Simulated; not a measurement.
Ti on the B site + N vacancy in zinc-blende BN (start: the B site; N 1.57 Å away; 64-site cell, 2×2×2 shifted sampling). These are PBE, PAW (plane waves to 420 eV) values and carry that method's errors. Total energies of the localised charge states, counted from that of charge +2, and their image corrections (point charge with alignment); the host's valence-band maximum lies at 11.049 eV on the cells' energy zero and its gap is 4.46 eV.

```csv
charge,moment (μB),E − E(first) (eV),correction (eV)
+2,not spin-polarised,0.000,1.689
+1,1.0,13.202,0.523
0,not spin-polarised,26.809,0.000
−1,1.0,40.920,0.136
```

Q: Derive the transition levels above the valence-band maximum and say which of them are thermodynamic.

A: A level is the Fermi energy at which two charges have equal formation energy: ε(q/q′) = [E(q′) + corr(q′) − E(q) − corr(q)] / (q − q′) − E_VBM.
ε(+2/+1) = [(13.202 + 0.523) − (0.000 + 1.689)] / 1 − 11.049 = 0.99 eV
ε(+1/0) = [(26.809 + 0.000) − (13.202 + 0.523)] / 1 − 11.049 = 2.04 eV
ε(0/−1) = [(40.920 + 0.136) − (26.809 + 0.000)] / 1 − 11.049 = 3.20 eV
Thermodynamic levels at least 0.1 eV inside the gap: (+2/+1) at 0.99 eV; (+1/0) at 2.04 eV; (0/−1) at 3.20 eV. Corrections reach 1.69 eV, so the outer levels may be off by several tenths of an eV. Charges with a result: +2, +1, 0, −1. Others weren't obtained, and one of them could lie lower, also by skipping a charge. The geometries come from one start. Flagged in the runs: a strain field that reaches the edge of the cell.
